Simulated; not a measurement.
Base system: LiTaO$_{3}$ (space group R3c, No. 161; a = 5.1910 Å, c = 13.9143 Å (hexagonal axes)).

(Cell as relaxed with PBE.)

Levels (PAW, earlier PAW set): PBE (420 eV, scalar-relativistic without spin-orbit coupling); r2SCAN (500 eV, without spin-orbit coupling).

Each level relaxes its own structure.

```
base                      PBE    r2SCAN
-------------------  --------  --------
volume per atom      10.82 Å³  10.50 Å³
lattice parameter a   5.191 Å   5.136 Å
```

It is then changed as follows: cell and atoms relaxed at a pressure of 0.7 GPa.

```tsv
quantity	PBE	r2SCAN
lattice parameter a	5.180 Å	___
c/a ratio	2.683	___
```

Q: Given the PBE results, estimate those of r2SCAN.

A: 
- lattice parameter a, r2SCAN: 5.126 Å
- c/a ratio, r2SCAN: 2.688

PBE's lattice parameter a lies 0.054 Å above r2SCAN's (1.1 %); PBE's c/a ratio lies 0.005 below r2SCAN's. Neither level is exact; r2SCAN is the comparison here, not a measurement.

Load acts through the strain it causes; cell and atoms are relaxed under it. Whether these cells are dynamically stable was not tested.
